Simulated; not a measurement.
We consider BBi (model structure, started from the zincblende type, F-43m, No. 216, 2 atoms in the cell), described by G0W0@PBEsol (hard PAW, contour deformation).

The cell is the one relaxed with PBEsol. Conventional cell: a = 5.4524 Å, b = 5.4524 Å, c = 5.4524 Å, α = 90.00°, β = 90.00°, γ = 90.00°.

The quasiparticle gap at Γ at a fixed k mesh 4×4×4:

```
response cutoff          value (eV)
-----------------------  ----------
150 eV, 311 empty bands       0.853
200 eV, 478 empty bands       0.830
250 eV, 668 empty bands       0.817
300 eV, 878 empty bands       0.811
```

Question: Taking the value to converge with the response cutoff E as E^(−3/2), extrapolate from the last two rows.

Answer: With y = y∞ + c/w and weights w = 3953 and 5196 for the last two rows, y∞ = (w2 y2 − w1 y1)/(w2 − w1) = (5196 × 0.811 − 3953 × 0.817)/1243 = 0.792 eV, which lies 0.019 beyond the last row. Successive pairs of rows give 0.787, 0.784, 0.792. The limit also hangs on the law assumed, so its last digits aren't firm.

The other settings are not extrapolated, so this is the limit in one setting alone.

Spin–orbit coupling is not included; with these elements it can move the gap by several tenths of an eV or more.

Note: filled d or f shells below the valence bands can shift G0W0 gaps through exchange with them, which wasn't tested here.

A model structure was made by putting elements into a prototype or built by hand; it is no filed structure, need not be a known phase, and can be a saddle point held by its symmetry.
